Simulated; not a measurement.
# (Ga,Si)(P,Si): GaPSi$_{2}$

A 32-atom cell of (Ga,Si)(P,Si) started in the zinc blende structure, site fractions Ga 0.500, Si 0.500, P 0.500, Si 0.500, short-range order -0.12 among the nearest mixed sites of the first mixed sublattice (0 is random, a negative value favours unlike neighbours), space group P1 at the end.

The mixing enthalpy is taken against the end members in the zinc blende type, relaxed in the same cell and mesh.

Levels used, each named beside its values: PBE (plane waves to 420 eV, PAW); HSE06 (plane waves to 420 eV, PAW). Geometries and values that name no level are of the first. Scalar-relativistic, without spin–orbit coupling; PBE gaps are too small against experiment. Its k-point mesh 3×3×3, Fermi–Dirac width 0.01 eV. HSE06 ran on meshes of its own (2×2×2); its edges and gaps are taken over the mesh and over extra points off it, mostly where PBE has its edges.

- volume per atom = 20.67 Å³
- Si–Si bonds (within 1.22 times the sum of covalent radii) = 2.365 Å on average, from 2.333 to 2.401 (18)
- Ga–P bonds (within 1.22 times the sum of covalent radii) = 2.419 Å on average, from 2.362 to 2.472 (18)
- P–Si bonds (within 1.22 times the sum of covalent radii) = 2.326 Å on average, from 2.291 to 2.351 (14)
- Ga–Si bonds (within 1.22 times the sum of covalent radii) = 2.392 Å on average, from 2.348 to 2.436 (14)
- mixing enthalpy per site of the first mixed sublattice = 182 meV
- departure of the mean lattice parameter from Vegard's line = under 0.15 %, inside the noise of the relaxations
- PBE gap over the mesh and listed points off it = 0.41 eV
- HSE06 gap (2×2×2 mesh) = 0.93 eV

```
CELL_PARAMETERS angstrom
     -5.48901     5.49087     5.49319
      5.48865    -5.49031     5.49226
      5.48337     5.48467    -5.49264
ATOMIC_POSITIONS crystal
  Si 0.99294 0.24951 0.74726
  Si 0.00142 0.50133 0.50311
  Si 0.00380 0.74692 0.25320
  Ga 0.25144 0.99540 0.74776
  Ga 0.00313 0.00693 0.00413
  Ga 0.25113 0.25660 0.49589
  Ga 0.24841 0.49897 0.25084
  Si 0.50084 0.75128 0.75152
  Si 0.24234 0.74028 0.00058
  Si 0.49573 0.99446 0.49813
  Ga 0.50370 0.24939 0.24992
  Ga 0.75179 0.50168 0.74934
  Ga 0.50376 0.50265 0.99937
  Si 0.75957 0.75961 0.50160
  Ga 0.74680 0.00225 0.25479
  Si 0.74212 0.24382 0.99646
  P  0.24032 0.49342 0.99417
  Si 0.24818 0.74376 0.75274
  P  0.25023 0.99613 0.49526
  P  0.50216 0.24830 0.99471
  Si 0.25590 0.25319 0.24626
  P  0.50855 0.51384 0.75639
  Si 0.50460 0.75257 0.50081
  P  0.74057 0.99575 0.99556
  Si 0.48931 0.98761 0.24620
  Si 0.74232 0.24534 0.75036
  Si 0.75905 0.51080 0.50178
  P  0.00090 0.74772 0.00741
  P  0.76279 0.75674 0.25584
  P  0.99983 0.00593 0.74450
  Si 0.00146 0.25391 0.50477
  Si 0.99490 0.49393 0.24936
```
